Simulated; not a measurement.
We consider SiO₂ (C222₁, No. 20, 12 atoms in the cell; start mp-7648; a measured phase of this formula has another space group), described by LDA (PAW).

Numerical settings: plane-wave cutoff 520 eV, 8×8×4 k mesh (along the axes of the cell as run), Fermi–Dirac smearing 0.01 eV, scalar-relativistic PAW data made under PBE.

Cell (relaxed at this level):

```yaml
crystal:
  lattice:
    - [2.44798, -4.40164, 0.00000]
    - [2.44798, 4.40164, 0.00000]
    - [0.00000, 0.00000, 8.13249]
  atoms:
    - { symbol: Si, position: [0.43372, 0.76124, 0.56280] }
    - { symbol: Si, position: [0.56628, 0.23876, 0.06280] }
    - { symbol: Si, position: [0.76124, 0.43372, 0.43720] }
    - { symbol: Si, position: [0.23876, 0.56628, 0.93720] }
    - { symbol: O, position: [0.12984, 0.56854, 0.44781] }
    - { symbol: O, position: [0.87016, 0.43146, 0.94781] }
    - { symbol: O, position: [0.56854, 0.12984, 0.55219] }
    - { symbol: O, position: [0.43146, 0.87016, 0.05219] }
    - { symbol: O, position: [0.65389, 0.34611, 0.25000] }
    - { symbol: O, position: [0.34611, 0.65389, 0.75000] }
    - { symbol: O, position: [0.30113, 0.30113, 0.00000] }
    - { symbol: O, position: [0.69887, 0.69887, 0.50000] }
```

Problem. Estimate the band gap that the calculation returns.

Solution. 
- band gap = 5.56 eV (on the SCF k mesh)

Note: the relaxation could not lower the start's symmetry, so the cell can be a saddle point above a distorted one.

Static lattice: no zero-point or thermal effects.

Cost on a shared machine: about 11 core-minutes (a rough figure).

A start named mp-… is a Materials Project structure, which need not be a measured phase.

The program is a quantum-chemistry and plane-wave code.
